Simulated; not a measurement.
Consider BaTe in the rock salt structure (space group Fm-3m, No. 225).

```
CELL_PARAMETERS angstrom
      0.00000     3.47072     3.47072
      3.47072     0.00000     3.47072
      3.47072     3.47072     0.00000
ATOMIC_POSITIONS crystal
  Ba 0.00000 0.00000 0.00000
  Te 0.50000 0.50000 0.50000
```

Cartesian axes are those of the cell as printed.

Levels (PAW): PBEsol (420 eV, spin-orbit coupling left out); r2SCAN (500 eV, no SOC).

Its gap is 1.46 eV with PBEsol and 1.90 eV with r2SCAN.

Perturbation: biaxial strain −4.42 %, plane normal [110], relaxed out of plane (Cartesian); in-plane vectors clamped, the third vector and the atoms free.

With PBEsol the gap becomes 1.22 eV.

If the r2SCAN correction stayed the same, what would the r2SCAN gap be, and what does the r2SCAN run give?

A rigid correction of +0.44 eV gives 1.66 eV. The r2SCAN run gives 1.65 eV, so the two effects roughly add.

Single points use the geometry relaxed with PBEsol. With Te present, leaving out spin-orbit coupling can change the band edges. Stability against distortions was not tested.
